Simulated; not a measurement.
Step 1 of the relaxation of B on the Hf site in polar orthorhombic HfO2 (PBE cell), charge −1: positions (Å) and forces (eV/Å). Calculation: HSE06, PAW (plane waves to 420 eV). Γ-point k-points, no spin polarisation. The relaxation began from a geometry prepared with PBE, with small random moves.

```
96
Lattice="10.5877 0.0000 0.0000 0.0000 10.1382 0.0000 0.0000 0.0000 10.2024" Properties=species:S:1:pos:R:3:forces:R:3 pbc="T T T"
B     -0.4460     0.7856     2.2128    0.2787   -0.3995   -0.6557
Hf     2.4706     1.4154     3.8352   -0.1174    0.0072   -0.5537
Hf     2.8138     3.7148     1.2901   -0.4359   -0.6150   -0.2998
Hf     5.1131     3.7351     3.8568    0.0101   -0.1295    0.0107
O      0.5303     0.3927     3.1731   -0.3252    0.3837   -0.1991
O      1.4318     2.9388    -0.0987   -0.2746    0.4640   -0.1389
O      1.5229     2.8224     2.6523   -0.2216    0.1718    0.2390
O      2.0029     0.2797     0.4149    0.4305   -0.9747    0.3624
O      3.3965     4.7687     3.1517    0.1903    0.0285    0.0494
O      3.9183     2.3164     0.0363    0.1558    0.2068   -0.0207
O      4.0970     2.3711     2.5756    0.2857    0.1679    0.0952
O      4.5778     4.7565     0.5470    0.1363    0.1746    0.0167
Hf     0.1857     1.3505     6.3788    0.1101   -0.1117    0.3587
Hf     2.4013     1.3810     9.0236    0.4054   -0.2296    0.7926
Hf     2.8153     3.7114     6.4183    0.2513    0.0918    0.2062
Hf     5.1328     3.7425     8.9524    0.0317   -0.3951    0.1620
O      0.7083     0.3181     8.1858    0.0879    0.5411   -0.4476
O      1.2046     2.7161     5.1210   -0.0836   -0.1056    0.1897
O      1.4184     2.7016     7.6180   -0.1806   -0.0397   -0.2876
O      1.9136     0.3162     5.5859   -0.0935    0.0444    0.2499
O      3.3724     4.7595     8.2204    0.0019   -0.0727   -0.1329
O      3.8251     2.3509     5.1151    0.1019    0.2438    0.0988
O      4.1040     2.3970     7.6711    0.0037    0.2332   -0.1975
O      4.6064     4.7352     5.6752   -0.0997   -0.0240   -0.0239
Hf     0.1863     6.4411     1.3366    0.1114   -0.1254    0.0041
Hf     2.4815     6.4202     3.8616   -0.3832    0.0785    0.1884
Hf     2.8056     8.8180     1.3080   -0.5809    1.1949   -0.5811
Hf     5.1061     8.7739     3.8582   -0.1251    0.2385    0.1472
O      0.7096     5.4360     3.1517   -0.0007   -0.2060    0.0426
O      1.1701     7.8096     0.0537   -0.0471   -0.1368   -0.0891
O      1.4091     7.8433     2.6222    0.0680   -0.2122   -0.0370
O      1.9756     5.5056     0.6540   -0.0868    0.0744   -0.0493
O      3.2866     9.8417     3.1090    0.4018   -0.3969   -0.0619
O      3.8496     7.4542     0.0305    0.0678   -0.0740   -0.0845
O      4.0890     7.4131     2.5889    0.0130    0.1497    0.0166
O      4.6294     9.7798     0.5978    0.0229   -0.1391    0.0261
Hf     0.1794     6.3411     6.4405    0.0889    0.4366   -0.1582
Hf     2.4838     6.4125     8.9904   -0.0091    0.2600    0.1443
Hf     2.8336     8.8324     6.4251   -0.0704   -0.1146    0.1800
Hf     5.1218     8.8180     8.9659   -0.2197    0.2148    0.1330
O      0.7324     5.4220     8.2532    0.0973    0.0308   -0.1039
O      1.1871     7.7500     5.1772   -0.1392   -0.0488   -0.1152
O      1.4595     7.8219     7.7210   -0.0414   -0.1977   -0.0075
O      1.9598     5.4145     5.6947   -0.0144   -0.1619    0.0380
O      3.4073     9.8470     8.1679    0.0782   -0.0871   -0.2040
O      3.8412     7.4411     5.1390    0.1033    0.0384   -0.0747
O      4.1067     7.4316     7.6904    0.0993    0.0053   -0.1613
O      4.5917     9.8062     5.6527    0.0030    0.0275   -0.0633
Hf     5.4696     1.3641     1.2930   -0.2968    0.1545   -0.1332
Hf     7.7383     1.3271     3.9208   -0.6649   -0.2706   -0.3279
Hf     8.0983     3.7435     1.2678    0.1209   -0.7240   -0.7743
Hf    10.4727     3.6386     3.7971    0.4535    0.4185   -0.5682
O      5.9864     0.3222     3.1293    0.2183   -0.0312    0.0725
O      6.4717     2.7354     0.0345   -0.0224    0.1018   -0.0054
O      6.7719     2.6981     2.5784    0.1449   -0.1649    0.1450
O      7.2180     0.3671     0.5606    0.3292   -0.3590    0.1396
O      8.6954     4.6021     3.0974    0.0530   -0.0305    0.0791
O      9.0255     2.5170    -0.1060   -0.0479    0.5825   -0.0792
O      9.4680     1.9915     2.4711   -0.2056    0.2004    0.6251
O      9.8701     4.7807     0.5493    0.1548    0.4503    0.1255
Hf     5.4445     1.3517     6.4378    0.0695    0.0616    0.3625
Hf     7.8090     1.3630     8.9564   -0.4891    0.8358    0.1164
Hf     8.1537     3.7188     6.3950   -0.1819    0.1009    0.3913
Hf    10.4572     3.6980     8.9887   -0.2953   -0.6767    0.7654
O      6.0138     0.3670     8.2393    0.0261   -0.0966   -0.1384
O      6.4783     2.6939     5.1364    0.0977   -0.1372   -0.1803
O      6.7517     2.7594     7.6765    0.0651   -0.1567   -0.0397
O      7.2293     0.3571     5.7528    0.1157    0.0086   -0.1520
O      8.6967     4.8127     8.1339    0.0615   -0.0367   -0.0997
O      9.1567     2.3405     5.0618    0.1393    0.0939   -0.0419
O      9.3815     2.3442     7.6233    0.2143    0.0564   -0.2143
O      9.9147     4.7042     5.6171   -0.0869   -0.1682    0.0186
Hf     5.4510     6.4399     1.2933   -0.0181   -0.0581   -0.0649
Hf     7.7787     6.3597     3.8385    0.1476    0.1743    0.2657
Hf     8.0598     8.8500     1.3798    0.4872    0.0141    0.0688
Hf    10.3854     8.7171     3.9130    0.2836   -0.7825    0.3417
O      6.0515     5.3806     3.0815    0.0470    0.0614   -0.0439
O      6.5013     7.7876     0.0361   -0.0455   -0.0822   -0.0229
O      6.7238     7.7735     2.5845   -0.0406   -0.1229    0.0084
O      7.2516     5.4250     0.5514   -0.0899    0.0939    0.0159
O      8.5733     9.6640     3.3390   -0.4478    0.5134    0.1694
O      9.1626     7.6150     0.0632   -0.2420    0.0660    0.0002
O      9.3535     7.3538     2.6223   -0.1656   -0.0013   -0.0220
O      9.8601    10.0320     1.1847   -0.2053    0.1108    0.3251
Hf     5.4808     6.4196     6.4186   -0.0175    0.0288    0.2320
Hf     7.8109     6.4502     8.9790   -0.0902    0.0138   -0.1074
Hf     8.1353     8.7998     6.4245   -0.0351   -0.2701    0.0663
Hf    10.4702     8.7988     8.9146    0.5555   -0.5253    0.2635
O      6.0448     5.4415     8.2265    0.0009    0.0133   -0.0013
O      6.5069     7.7781     5.1232   -0.0503   -0.1111   -0.0654
O      6.7685     7.7981     7.6923    0.1331   -0.0227   -0.1275
O      7.2330     5.3800     5.6367   -0.0166    0.0629   -0.1146
O      8.6952     9.8015     8.3083    0.0437   -0.1777   -0.1113
O      9.1406     7.3790     5.1685   -0.1198    0.0683   -0.0722
O      9.4324     7.4452     7.7076   -0.0666    0.1013   -0.0840
O      9.8871     9.7571     5.7358   -0.1065    0.1087   -0.0090
```

The cell's energy here lies 0.33 eV above the relaxed end, reached after 9 steps.
